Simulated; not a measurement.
Pt in the fcc (Cu type) structure, quasi-harmonic lattice dynamics with PBEsol density-functional theory (plane waves, PAW). Spin-orbit coupling is not included.

| T (K) | α_L (10⁻⁶/K) | C_P (J/mol/K) | bulk modulus B_T (GPa) | γ |
|---|---|---|---|---|
| 50 | 4.1 | 11.1 | 285 | 2.85 |
| 100 | 7.2 | 20.0 | 283 | 2.81 |
| 150 | 8.4 | 23.1 | 280 | 2.81 |
| 400 | 10.1 | 27.1 | 266 | 2.81 |
| 700 | 11.4 | 29.3 | 247 | 2.84 |
| 800 | 11.8 | 29.9 | ___ | 2.86 |
| 900 | 12.3 | 30.6 | 234 | 2.88 |
| 1000 | ___ | 31.2 | 227 | 2.90 |

Complete the blanks.


- 800, bulk modulus B_T (GPa): 241
- 1000, α_L (10⁻⁶/K): 12.8

No phase change or melting is allowed for: the numbers belong to this structure as given.

The PAW data sets were generated under PBE and serve the other functionals too.

The program is a quantum-chemistry and plane-wave code.
